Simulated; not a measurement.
The reference is MoTe$_{2}$ in the 2H-MoS2 type structure (space group P6_3/mmc, No. 194; a = 3.5421 Å, c = 14.1819 Å; layered, stacked along the Cartesian z axis).

The values are results of r2SCAN+rVV10, no spin-orbit coupling, not measurements.

Base values:

The lattice parameter a is 3.542 Å and the band gap comes out as 0.87 eV. The c/a ratio comes out as 4.004. The gap character is indirect, Γ → K–Γ (40 % along).

One thing is altered: the layers are restacked (two layers a cell, second turned by 180° and shifted by a/√3 the other way, start P6_3/mmc; a/√3 is a third of the long diagonal of a hexagonal layer's cell, and shifts in brackets are in units of the in-plane vectors) and relaxed.

Starting cell:

```yaml
crystal:
  lattice:
    - [-1.77107, -3.06758, 0.00000]
    - [-1.77107, 3.06758, 0.00000]
    - [0.00000, 0.00000, -14.18192]
  atoms:
    - { symbol: Te, position: [0.33333, 0.66667, 0.00000] }
    - { symbol: Mo, position: [0.66667, 0.33333, 0.87347] }
    - { symbol: Te, position: [0.33333, 0.66667, 0.74694] }
    - { symbol: Te, position: [0.33333, 0.66667, 0.50000] }
    - { symbol: Mo, position: [0.00000, 0.00000, 0.37347] }
    - { symbol: Te, position: [0.33333, 0.66667, 0.24694] }
```

Task: What does the calculation give for the lattice parameter a, band gap, c/a ratio and gap character after the change?

Result: The lattice parameter a decreases by 0.005 Å, from 3.542 Å to 3.537 Å; the band gap increases by 0.27 eV to 1.14 eV; the c/a ratio goes up by 0.4046, from 4.004 to 4.408; the gap character (in this cell's own zone, which can be folded) becomes indirect, H → K–Γ (40 % along) (base: indirect, Γ → K–Γ (40 % along)).

Spin-orbit coupling, missing from the scalar runs, can matter with Te. Stability against distortions was not tested.
